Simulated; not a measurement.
The reference is BeTe in the zinc blende structure (space group F-43m, No. 216; a = 5.6637 Å). Axes: x, y, z lie along the cube axes.

The change: compressive biaxial strain of 2.63 % in the plane normal to [001], as in epitaxy on a mismatched substrate; the out-of-plane cell vector and the atoms relax.

Levels (PAW): PBE (420 eV, scalar-relativistic without spin-orbit coupling); r2SCAN (500 eV, no SOC).

The geometry is relaxed with PBE.

| Property | Value |
|---|---|
| PBE lowest conduction level above the VBM at special points | X 1.75 eV; M 2.08 eV; S₀ 2.94 eV; S 2.94 eV |
| PBE electron mass | 1.7 mₑ along k, 0.26 mₑ across (at X) |
| PBE gap character | indirect, Γ → X |
| PBE width of the top valence band | 3.39 eV |

With r2SCAN at the same geometry, the lowest conduction level above the VBM at special points becomes X 2.10 eV; M 2.45 eV; S₀ 3.32 eV; S 3.32 eV (PBE: X 1.75 eV; M 2.08 eV; S₀ 2.94 eV; S 2.94 eV); the electron mass becomes 1.9 mₑ along k, 0.25 mₑ across (at X) (PBE: 1.7 mₑ along k, 0.26 mₑ across (at X)); the gap character remains indirect, Γ → X; the width of the top valence band goes up by 0.11 eV (3.39 eV → 3.50 eV).

Single points use the geometry relaxed with PBE. With Te present, leaving out spin-orbit coupling can change the band edges. Effective masses come from finite differences of ±0.01 Å⁻¹. Along k means along the line from Γ to the band edge. Whether these cells are dynamically stable was not tested. k-point labels follow each cell's own Brillouin zone.
